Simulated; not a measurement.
**BaTiO₃ (Amm2): band-edge transport data**

Given:

```
CELL_PARAMETERS angstrom
      3.94984     0.00000     0.00000
      0.00000     2.82848     2.83873
      0.00000    -2.82848     2.83873
ATOMIC_POSITIONS crystal
  Ba 0.00000 0.00365 0.00365
  Ti 0.50000 0.51645 0.51645
  O  0.50000 0.98141 0.49034
  O  0.50000 0.49034 0.98141
  O  0.00000 0.48804 0.48804
```

The numbers are results of PBEsol, rigid bands (plane waves, PAW, scalar-relativistic), not measurements. How the cell was made: cell and atoms relaxed with PBEsol.

| Property | Value |
|---|---|
| band gap | 2.15 eV |
| electron conductivity mass (300 K, dilute) | 0.55 (x), 1.45 (y), 1.08 (z) mₑ |
| hole conductivity mass (300 K, dilute) | 1.16 (x), 2.6 (y), 2.4 (z) mₑ |
| effective density of states N_c (300 K) | 2.1e19 cm⁻³ |
| effective density of states N_v (300 K) | 2.4e20 cm⁻³ |
| density-of-states mass, electrons | 0.88 mₑ |
| density-of-states mass, holes | 4.5 mₑ |
| Seebeck coefficient, n-type 1e19 cm⁻³, 300 K | -304 μV/K |
| Seebeck coefficient, p-type 1e19 cm⁻³, 300 K | 512 μV/K |

Rigid bands; masses and Seebeck coefficients take one relaxation time τ for all states and one kind of carrier; polarons and phonon drag are left out. Spin-orbit coupling is left out; where it splits the top of the valence band, N_v and the p-type Seebeck coefficient come out somewhat high without it.

BaTiO3 (Amm2) is not the form stable at room temperature and pressure; it is a metastable, high-pressure, high- or low-temperature or hypothetical form.
